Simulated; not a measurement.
System: antifluorite Be2C. Method: r²SCAN (PAW).

Numerical settings: plane-wave cutoff 560 eV, 14×14×14 k mesh, Fermi–Dirac smearing 0.01 eV, scalar-relativistic PAW data made under PBE.

The cell has the measured lattice: a = b = c = 4.3400 Å, α = β = γ = 90.00°.

Question: What does this level give for the band gap and smallest direct gap on the k points sampled?

Answer: 
band gap: 1.52 eV (indirect)
smallest direct gap on the k points sampled: 4.62 eV

Note: cell and atoms aren't relaxed at this level (pressure -2.7 GPa).

Static lattice: no zero-point or thermal effects.

It cost very roughly 7 core-seconds of CPU time.
